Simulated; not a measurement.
Start from TiC in the rock salt structure (space group Fm-3m, No. 225; a = 4.329 Å).

The other end (x = 1) is TiOs in the rock salt structure (space group Fm-3m, No. 225; a hypothetical phase, not in the database extracts checked): 16.46 Å³/atom, gap zero; this end may not be an ambient phase.

Computed with r2SCAN/PAW, no spin-orbit coupling, earlier PAW set.

The change: a fraction x = 0.333 of the C sites is given to Os, ordered in a cell of 6 atoms (starting symmetry Immm) and fully relaxed.

Tabulated Pauling electronegativity and covalent radius: C 2.55, 0.76 Å; Os 2.20, 1.44 Å.

Starting cell:

```
Ti3OsC2
1.0
    0.00000    -2.30489    -2.30489
   -4.60977     0.00000     0.00000
    2.30489     4.60977    -2.30489
Os C Ti
1 2 3
Direct
  0.00000   0.00000   0.00000
  0.33333   0.33333   0.66667
  0.66667   0.66667   0.33333
  0.00000   0.50000   0.00000
  0.33333   0.83333   0.66667
  0.66667   0.16667   0.33333
```

Question: What does the calculation give for the mixing energy and deviation of the volume from the linear after the change?

Answer: The mixing energy is +0.30 eV/atom (to 0.01 eV only: unlike meshes or grids) (against an end that may be hypothetical); the deviation of the volume from the linear (Vegard-type) interpolation amounts to +2.1 %.

These are small ordered cells, not random alloys; other orderings at the same x differ. Spin-orbit coupling, missing from the scalar runs, can matter with Os. No phonon test of stability was made. The final runs are not spin-polarised.
